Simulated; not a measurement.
**Worked sum: energy of one form of H3C4 over another**

Subject: the energy of one form of H3C4 over another. The value is E(A) − E(B), in meV per atom. Both forms are crystals of the molecule pentalene, C8H6. Its short and long C–C bonds alternate clearly in A but are nearly equal in B, so the difference holds a change of bonding as well as of packing. No magnetic moments were set.

A: H3C4 (P2₁/c), 56 atoms in the cell that was run, which is the conventional cell given here doubled along a; this is a structure built by hand that this text hasn't matched to a measured one. Conventional cell: a = 5.2086 Å, b = 8.0615 Å, c = 7.1936 Å, α = γ = 90.00°, β = 113.31°.

B: H3C4 (P-1), 14 atoms in the cell; this is a structure built by hand that this text hasn't matched to a measured one.
```yaml
crystal:
  lattice:
    - [3.59662, 0.04251, -0.25293]
    - [-0.02356, 5.17857, -0.21560]
    - [-2.05459, -2.07173, 6.91554]
  atoms:
    - { symbol: C, position: [0.50445, 0.83947, 0.19688] }
    - { symbol: C, position: [0.31579, 0.06771, 0.26754] }
    - { symbol: C, position: [0.38630, 0.10813, 0.47400] }
    - { symbol: C, position: [0.31266, 0.27020, 0.64449] }
    - { symbol: C, position: [0.49555, 0.16053, 0.80312] }
    - { symbol: C, position: [0.68421, 0.93229, 0.73246] }
    - { symbol: C, position: [0.61370, 0.89187, 0.52600] }
    - { symbol: C, position: [0.68734, 0.72980, 0.35551] }
    - { symbol: H, position: [0.50420, 0.75461, 0.04506] }
    - { symbol: H, position: [0.16077, 0.19476, 0.18109] }
    - { symbol: H, position: [0.15154, 0.44913, 0.65788] }
    - { symbol: H, position: [0.49580, 0.24539, 0.95494] }
    - { symbol: H, position: [0.83923, 0.80524, 0.81891] }
    - { symbol: H, position: [0.84846, 0.55087, 0.34212] }
```

The program with PAW potentials; structures come from PBE+D3(BJ) relaxations, nuclei static, no net charge. The program runs with its default PAW set. Other levels take these structures. The lattices are those relaxed with PBE+D3(BJ), so at other levels the solids can be strained, which adds to the spread. Larger cells are relaxed from a start prepared with the learned potential CHGNet, on a coarser mesh till forces fall under 0.03 eV/Å, which some starts already meet.

Total energies of the cells in eV, at zero smearing width. They compare only within one column; the weights balance every element.

| cell | atoms | weight | r2SCAN+D4 | LDA |
|---|---|---|---|---|
| A: H3C4 (P2₁/c) | 56 | +1 | -8426.73366 | -8136.24707 |
| B: H3C4 (P-1) | 14 | −4 | -2106.73761 | -2034.25323 |

r2SCAN+D4: (-8426.73366) − 4 × (-2106.73761) = 0.217 eV; dividing by 56 atoms gives 4 meV/atom.

LDA: (-8136.24707) − 4 × (-2034.25323) = 0.766 eV; dividing by 56 atoms gives 14 meV/atom.
